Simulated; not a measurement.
InAs, response to strain

The parent structure is InAs in the zinc blende structure (space group F-43m, No. 216; a = 6.186 Å).

Strains are applied to the cell and any free atomic positions relax.

All numbers come from Kohn–Sham DFT with the PBE functional, run with PAW and 420 eV plane waves, scalar-relativistic without spin-orbit coupling.

Candidates:
(a) isotropic strain +2.50 %
(b) isotropic strain +0.50 %
(c) isotropic strain +2.00 %
(d) isotropic strain −1.00 %

Notes on the quantities. energy relative to the base: free energy F.

Q: Order them by energy relative to the base, highest first.

A: (a) isotropic strain +2.50 % (+23 meV/atom), (c) isotropic strain +2.00 % (+15 meV/atom), (d) isotropic strain −1.00 % (+4.2 meV/atom), (b) isotropic strain +0.50 % (+1.0 meV/atom)

The mesh was chosen for an insulator and is coarse for the gapless case. Whether these cells are dynamically stable was not tested. The final runs are not spin-polarised.
